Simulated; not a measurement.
Start from a 14-atom supercell of CsCl in the CsCl type structure (space group Pm-3m, No. 221; a = 4.205 Å) at its relaxed geometry.

Computed with Kohn–Sham DFT with the PBE functional, run with PAW and 420 eV plane waves, spin-orbit coupling left out.

For the base:

```
Item        Value
--------  -------
Pressure  0.0 GPa
```

The change: one Cs atom is replaced by La, atoms relaxed at fixed cell, starting from a slightly rattled geometry.

Tabulated Pauling electronegativity and covalent radius: Cs 0.79, 2.44 Å; La 1.10, 2.07 Å.

Predict the new pressure.

The pressure goes from zero to -0.6 GPa.

How does this affect the shift of the substituted atom off its lattice site?

The shift of the substituted atom off its lattice site is 0.19 Å.

Other magnetic orders, which the real material may have, were not ruled out. The cell is small, so the values are those of an ordered compound at a high defect concentration; dilute-limit values will differ. The mesh was chosen for an insulator and is coarse for the gapless case. The defect cell is spin-polarised and ends with 2.0 μB.
